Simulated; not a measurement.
Functionals compared on F on the 1x1 (001) (indexed on the two-atom tetragonal cell) surface of TiAl (cut with top plane Al), one in a 2x2 cell, started at the site 'top Al', in the program (plane waves, PAW). The structure was relaxed with PBE; the other rows are single points on it, each with its references at the same level. Cutoff 420 eV (500 eV for r2SCAN).

Slab: 21 atoms, 7.9 Å thick at the start under the adsorbate (thin: gaps and levels are the slab's own); k 5x5x1, smearing 0.1 eV, dipole-corrected; 8 atoms held, the rest relaxed; start symmetry kept, larger cells not searched; no spin, no spin-orbit, no U, no dispersion correction. At the end it is bonded to Al. In PBE it is, or lies within 0.03 eV of, the lowest of the starts that converged. These notes are the PBE run's. Adsorption energies are against ½ F2(g). A negative adsorption energy means that the adsorbate is more stable on the surface than in its reference.

| functional | adsorption energy (eV) | work function of the top face (eV) | change of the work function (eV) | rough cost of the single point |
|---|---|---|---|---|
| PBE | -4.43 | 5.10 | 0.96 | – |
| RPBE | -4.30 | 5.00 | 0.95 | around 24 core-seconds (rough) |
| r2SCAN | -4.72 | 5.13 | 0.98 | roughly 60 core-seconds |

The program is an electronic-structure code.
